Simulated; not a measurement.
**Worked energetics: Si(100)-2x1:H with two SH**

Si(100)-2x1:H with two SH, 5 layers, surface cell 7.7 x 15.3 Å, 2x1x1 k points. Computed with PBE-D3(BJ) (plane waves to 420 eV, PAW). The slab states were run without spin polarisation. Static barriers from climbing-image NEB or a saddle search; ends from one prepared geometry each; cell and mesh not converged. The saddle order is not shown.

Elementary step: the surface fragment of TMG exchanges a second ligand with a neighbouring S-H group, starting from the surface left by an earlier step (TMG exchanges a ligand with a surface S-H group and alkane forms), after CH4 has left.

Total energies of the cell in eV (only differences have meaning):

```json
[
 {"state": "start", "energy (eV)": "-31991.190"},
 {"state": "top of the barrier", "energy (eV)": "-31989.987"},
 {"state": "end", "energy (eV)": "-31991.782"}
]
```

Problem. Work out the barrier, the reaction energy, the back barrier, the rate at 573 K and the temperature at which it reaches one per second, for an assumed prefactor of 1e13 per second.

Solution. Barrier = -31989.987 - (-31991.190) = 1.20 eV. Reaction energy = -31991.782 - (-31991.190) = -0.59 eV. Back barrier = -31989.987 - (-31991.782) = 1.79 eV.
With an assumed prefactor of 1e13 per second, the rate at 573 K (kT = 0.0494 eV) is 1e13 x exp(-1.20 / 0.0494) = about 10^2.4 per second, and it reaches one per second at T = 1.20 / (8.617e-5 x ln 1e13) = about 470 K. A hydrogen atom moves in this step, so zero-point energy and tunnelling, left out here, usually make it faster, above all at low temperature.

Here TMG is trimethylgallium.
